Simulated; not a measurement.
ZnS under load (space group I-4m2), PBEsol with spin-orbit coupling, rigid bands run with an electronic-structure code. Condition of this run: uniaxial stress zz = -2 GPa (compression positive) (the target of the relaxation). Band gap 1.97 eV, N_c = 1.85e18 cm⁻³ and N_v = 2.49e19 cm⁻³ at 300 K, conductivity masses along x (a = (0.00, 2.65, 2.76) Å; b = (2.65, 0.00, 2.76) Å; c = (2.65, 2.65, 0.00) Å) of 0.177 mₑ (electrons) and 0.638 mₑ (holes). Take k_BT = 0.02585 eV.

What thermal injection velocity √(2k_BT/πm) limits a ballistic channel along the direction named?

1.28e7 cm/s for electrons and 6.74e6 cm/s for holes, a ratio of √(m_h/m_e) = 1.90, for dilute carriers.

Find the intrinsic carrier density and the intrinsic Fermi level.

n_i = √(N_c N_v) exp(−E_g/2k_BT) = 6.79e18 × exp(−38.10) = 1.9e2 cm⁻³. The level lies (k_BT/2) ln(N_v/N_c) = 34 meV from mid-gap (positive towards the conduction band). Each 0.1 eV added to the gap lowers n_i by a factor of 6.9.

A film of it is 8 nm thick, with its normal along the direction named. Estimate the confinement energies in an infinite well.

ħ²π²/(2m t²) = 0.376 eV·nm²/(m/mₑ × t²) gives 33.2 meV for electrons and 9.21 meV for holes, so the gap would widen to about 2.01 eV. Finite barriers and nonparabolic bands lower this, and with several valleys or bands the heaviest mass along the normal sets the lowest level, not this average.

Rigid bands with the computed gap, which PBEsol puts far below the measured one for ZnS, so the real intrinsic density is lower by many orders of magnitude; masses take one relaxation time for all states.
